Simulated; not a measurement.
# TeO2: response to strain

Base system: TeO₂ (relaxed from an orthorhombic start to the tetragonal space group P4_12_12, No. 92, with a and b equal within the relaxation's tolerance; a = 4.996 Å, b = 4.999 Å, c = 7.653 Å). Axes: x, y, z lie along a, b, c of the conventional cell.

Strains are applied to the cell and any free atomic positions relax; under biaxial strain the out-of-plane vector relaxes too.

Levels (PAW, earlier PAW set): PBE (420 eV, without spin-orbit coupling); r2SCAN (500 eV, spin-orbit coupling left out).

The base cell above is that of PBE; each level relaxes its own structures.

| case | shift of the gap caused by the change, PBE | shift of the gap caused by the change, r2SCAN |
|---|---|---|
| biaxial strain +1.41 %, plane normal [001], relaxed out of plane | -0.12 eV | -0.06 eV |
| isotropic strain +2.17 % | -0.12 eV | -0.07 eV |
| uniaxial strain ε_yy = +2.56 % | -0.11 eV | -0.08 eV |
| uniaxial strain ε_zz = +0.71 % | +0.01 eV | -0.01 eV |
| tensor shear ε_xz = −1.53 % | -0.01 eV | -0.01 eV |
| strain tensor (xx, yy, zz, yz, xz, xy) = (+1.63, +0.44, −0.60, −0.17, +0.07, −0.89) % | -0.23 eV | -0.20 eV |

The two levels differ by at most about 0.06 eV. Near ties aside, they put the cases in the same order.

Spin-orbit coupling, missing from the scalar runs, can matter with Te. Whether these cells are dynamically stable was not tested.
